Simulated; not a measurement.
Levels about the gap of amorphous Si₂₄O₄₈Mn (73 atoms in a cell of 1100 Å³, 2.26 g/cm³; zone centre alone, so wide bands show as single levels with stretches between that a denser mesh fills), at the geometry that PBE relaxed, where it gives -1.2 GPa on a denser mesh. The participation number counts the atoms over which a state spreads; weights are charges in smoothed Voronoi cells. The levels come from a single point, so bond lengths are those of that geometry. Method of the levels: PBE, scalar-relativistic without spin-orbit coupling. Sampling: the zone centre alone; Fermi-Dirac width 0.01 eV; collinear spin, started from moments on atoms; no Hubbard U, moments started parallel, and no other order was tried (at the end a net moment of 5.0 μB). In the spin-polarised cell the level spacing at the Fermi energy can part levels of unlike spin. At PBE the levels at both edges of the gap are localised (band-tail or defect states), and the nearest spread-out levels lie 5.2 eV apart at the zone centre.

A CHGNet melt-quench gave the starting glass, which DFT then relaxed. O atoms were pushed apart under 1.9 Å during the dynamics, to hinder bonds among them. The hot cell started wider than the set density and was brought back towards it in steps. It is the lowest in DFT energy of 2 quenches. It is a model cell: composition and starting density were chosen by hand, and all elements were melted together. No dispersion term was used. Its density started from a set value of 2.26 and ended at 2.26 g/cm³. The simulated quench (nominally 480 K/ps over its main leg) is rapid and tends to freeze in more defects than a deposited or slowly cooled glass has. A cell of this size samples the disorder only roughly. The volume was held where the preparation left it, at a PBE pressure of -1.2 GPa (tension). Stress components on the final sampling reach 4.4 GPa. Cycles of charging lowered its energy after that relaxation.

```csv
"E - E(highest filled), eV",filling,spin,participation number,largest on,weight O,weight Mn,weight Si
-2.37,filled,dn,2.4,"O, 2 neighbours",0.92,0.04,0.03
-2.31,filled,up,1.4,"Mn, 4 neighbours",0.15,0.83,0.02
-1.88,filled,up,1.9,"Mn, 4 neighbours",0.26,0.70,0.04
-1.58,filled,up,2.1,"Mn, 4 neighbours",0.26,0.68,0.07
-1.37,filled,up,2.3,"Mn, 4 neighbours",0.39,0.58,0.03
-1.18,filled,dn,4.3,"Si, 4 neighbours",0.34,0.30,0.35
0.00,filled,up,4.0,"Mn, 4 neighbours",0.36,0.45,0.20
1.41,empty,dn,1.8,"Mn, 4 neighbours",0.16,0.75,0.10
1.67,empty,dn,2.0,"Mn, 4 neighbours",0.20,0.71,0.09
1.93,empty,dn,2.5,"Mn, 4 neighbours",0.25,0.63,0.12
1.98,empty,up,56.6,"Si, 4 neighbours",0.62,0.03,0.35
2.01,empty,dn,4.3,"Mn, 4 neighbours",0.35,0.48,0.17
2.17,empty,dn,1.4,"Mn, 4 neighbours",0.13,0.84,0.03
2.59,empty,dn,2.7,"Mn, 4 neighbours",0.28,0.60,0.12
```

Most localised among these is the empty level at +2.17 eV, on a Mn atom, which has 4 neighbours (O 1.93 Å, O 2.23 Å, O 2.34 Å, Si 2.46 Å).
